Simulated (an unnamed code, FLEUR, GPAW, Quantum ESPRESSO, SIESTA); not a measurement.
**Code comparison for Sr2SeS (R-3m, 4 atoms in the cell)**

Self-consistent single point.

```yaml
crystal:
  lattice:
    - [2.17815, 1.25756, 7.12217]
    - [-2.17815, 1.25756, 7.12217]
    - [0.00000, -2.51512, 7.12217]
  atoms:
    - { symbol: Sr, position: [0.24718, 0.24718, 0.24718] }
    - { symbol: Sr, position: [0.75282, 0.75282, 0.75282] }
    - { symbol: Se, position: [0.00000, 0.00000, 0.00000] }
    - { symbol: S, position: [0.50000, 0.50000, 0.50000] }
```

Shared settings, as the unnamed code writes them: kpoints.mp_grid.grid = 3 3 3; scf.occupations.method = fixed. Potentials and cutoffs stand in the table.

```tsv
code	model	pressure (GPa)	largest force (eV/Å)	gap on the mesh (eV)	cutoff
SIESTA	LDA PW92, numerical atomic orbitals DZP, PseudoDojo LDA standard norm-conserving potentials (rewritten from UPF to PSML)	-0.96	0.177	2.546	grid 400 Ry
unnamed code	LDA (PW92), PAW files made with PBE	-3.29	0.026	2.432	420 eV
FLEUR	LDA (Perdew-Zunger), all-electron FLAPW (FLEUR), scalar-relativistic valence	–	–	2.487	Kmax 3.8 1/bohr
Quantum ESPRESSO	LDA (PZ), GBRV 1.5 ultrasoft (LDA) pseudopotentials	-3.31	0.022	2.430	40 Ry
GPAW	LDA (Perdew-Wang 92), GPAW PAW datasets LDA (gpaw-data 1.0.1)	-3.12	0.026	2.454	550 eV
```

A dash marks a value that a program does not give, or that is left out as unsure.

Gaps are read on the mesh. On the denser 6 6 6 mesh the gap is smaller in every program but SIESTA, so these values are not converged in the mesh.

The spread over the programs that give each value: pressure within 2.35 GPa; largest force within 0.155 eV/Å; gap on the mesh within 0.116 eV.

SIESTA uses small atom-centred bases, whose incompleteness enters pressures, forces and empty levels differently from a plane-wave cutoff. FLEUR treats all electrons, but the usual bases taken here (sphere radii, linearisation, local orbitals, empty states) were not tested for convergence, so the values are no reference for the others. The unnamed code's pressure is given at a fixed set of plane waves, as the other plane-wave codes print theirs. The same LDA comes in different parametrisations, which differ slightly. In the pressure, SIESTA (by 2.34) lies more than 1 GPa from the median of the plane-wave programs. In the force vectors, SIESTA (by 0.151) lies more than 0.08 eV/Å from the median of the plane-wave programs.

On the base mesh (6 6 6) the same programs gave: the unnamed code pressure -3.42 GPa, gap on the mesh 2.115 eV; Quantum ESPRESSO pressure -3.44 GPa, gap on the mesh 2.113 eV; GPAW pressure -3.25 GPa, gap on the mesh 2.138 eV; FLEUR gap on the mesh 2.170 eV; SIESTA pressure -0.98 GPa, gap on the mesh 2.571 eV.

The values differ from the base mesh's, so the mesh still matters here: the table compares the programs at equal settings. The close gaps in the table come from the coarse mesh: on the 6 6 6 mesh SIESTA's gap (2.571 eV) stands well above the others' (2.113 to 2.170 eV).

The starting cell comes from a database of computed structures (which also holds hypothetical and non-ambient phases and stackings), without a prior relaxation at this level.

Left out of this page: CP2K (on another mesh).

Keys are those of the unnamed code.
